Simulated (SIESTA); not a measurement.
SIESTA run on SrB6 (P1, 7 atoms in the cell): self-consistent single point.

Method of the run: GGA PBEsol, numerical atomic orbitals TZP, PseudoDojo PBEsol standard norm-conserving potentials (rewritten from UPF to PSML) run with SIESTA 5.4.2.

The change in words: atoms moved at random. Reference geometry:
```
CELL_PARAMETERS angstrom
      4.19021     0.00000     0.00000
      0.00000     4.19021     0.00000
      0.00000     0.00000     4.19021
ATOMIC_POSITIONS crystal
  Sr 0.00000 0.00000 0.00000
  B  0.20314 0.50000 0.50000
  B  0.79686 0.50000 0.50000
  B  0.50000 0.20314 0.50000
  B  0.50000 0.79686 0.50000
  B  0.50000 0.50000 0.20314
  B  0.50000 0.50000 0.79686
```

Reference input (self-consistent single point, DFT, GGA PBEsol, numerical atomic orbitals TZP, PseudoDojo PBEsol standard norm-conserving potentials (rewritten from UPF to PSML)): XC.functional = GGA; XC.authors = PBEsol; potentials = PseudoDojo PBEsol standard; PAO.BasisSize = TZP; PAO.EnergyShift = 0.01 Ry; MeshCutoff = 300 Ry; kgrid.MonkhorstPack = 5 5 5; OccupationFunction = FD; ElectronicTemperature = 0.05 eV; MaxSCFIterations = 150; SCF.Mixer.Method = Pulay; SCF.Mixer.Weight = 0.2. This run's input differs from it in these lines:

```diff
@@ -18,9 +18,9 @@
 %block AtomicCoordinatesAndAtomicSpecies
-     0.000000000    0.000000000    0.000000000  1
-     0.203140000    0.500000000    0.500000000  2
-     0.796860000    0.500000000    0.500000000  2
-     0.500000000    0.203140000    0.500000000  2
-     0.500000000    0.796860000    0.500000000  2
-     0.500000000    0.500000000    0.203140000  2
-     0.500000000    0.500000000    0.796860000  2
+     0.004585000   -0.009461000    0.002025000  1
+     0.196781000    0.521758000    0.496691000  2
+     0.816715000    0.501669000    0.507140000  2
+     0.505232000    0.195373000    0.479034000  2
+     0.492645000    0.798693000    0.500879000  2
+     0.490647000    0.500187000    0.215181000  2
+     0.493395000    0.491780000    0.799050000  2
 %endblock AtomicCoordinatesAndAtomicSpecies
```

Output (repeated stretches shortened):

```
        iscf     Eharris(eV)        E_KS(eV)     FreeEng(eV)     dDmax    Ef(eV) dHmax(eV)
   scf:    1    -1381.146949    -1408.020606    -1408.020611  1.806699 -7.341515  5.965227
   scf:    2    -1410.818791    -1409.518579    -1409.518705  0.115212 -6.939906  3.816926
   scf:    3    -1410.798006    -1410.388194    -1410.392988  0.258902 -6.350624  0.430772
   scf:    4    -1410.424610    -1410.412791    -1410.416839  0.018863 -6.347989  0.326339
   scf:    5    -1410.416897    -1410.417810    -1410.422669  0.043363 -6.276969  0.123478
   [... 2 lines left out ...]
   scf:    8    -1410.419326    -1410.419350    -1410.423977  0.001298 -6.300504  0.001476
   scf:    9    -1410.419343    -1410.419346    -1410.423977  0.000334 -6.300878  0.001031
   scf:   10    -1410.419349    -1410.419348    -1410.423977  0.000156 -6.301231  0.000068
   scf:   11    -1410.419348    -1410.419348    -1410.423977  0.000008 -6.301258  0.000015
SCF Convergence by DM+H criterion
max |DM_out - DM_in|         :     0.0000076889
max |H_out - H_in|      (eV) :     0.0000146860
SCF cycle converged after 11 iterations

Using DM_out to compute the final energy and forces

siesta: E_KS(eV) =            -1410.4193

siesta: E_KS - E_eggbox =     -1410.4193

siesta: Atomic forces (eV/Ang):
     1   -0.212057    0.323966   -0.139668
     2    2.066009   -1.487796    0.776239
     3   -4.264215    0.123524   -0.121286
     4   -0.200851    1.410537    1.606323
     5    1.165512   -0.437562    0.023067
     6    0.969288   -0.092123   -1.979348
     7    0.474452    0.158592   -0.164173
   Tot   -0.001863   -0.000862    0.001154
   Max    4.264215
   Res    1.323255    sqrt( Sum f_i^2 / 3N )
   Max    4.264215    constrained

   [... lines left out ...]
siesta: FreeEng =     -1410.423977
   [... lines left out ...]
siesta:    -0.024384   -0.020688    0.009408
siesta:    -0.020688   -0.025979    0.009546
siesta:     0.009408    0.009546   -0.030661

siesta: Cell volume =         73.571120 Ang**3

siesta: Pressure (static):
siesta:                Solid            Molecule  Units
siesta:           0.00029416          0.00072955  Ry/Bohr**3
siesta:           0.02700813          0.06698401  eV/Ang**3
siesta:          43.27178925        107.32021218  kBar
```

The run converged in 11 iterations. Against the reference run the free energy goes up by 70.3 meV/atom, the pressure goes from 4.05 to 4.33 GPa, the largest force goes from 0.002 to 4.268 eV/Å and no clean gap remains on the mesh (levels overlap or are partly filled), against 0.56 eV before. That 0.56 eV is only the gap between the sampled k-points: the unshifted 5 × 5 × 5 mesh misses the X point, where the band edges of cubic SrB6 lie, so the true gap of the reference is smaller or absent and these runs don't show that the displacements close a gap.

The starting cell comes from a database of computed structures (which also holds hypothetical and non-ambient phases and stackings), without a prior relaxation at this level. For this run, on top of that: atoms moved at random. Values carry the incompleteness of an atom-centred basis. With a pressure of about 4 GPa the cell is away from its equilibrium volume at this level. Forces in this geometry exceed 1 eV/Å.

Cost on one core of a shared machine: roughly 60 s.
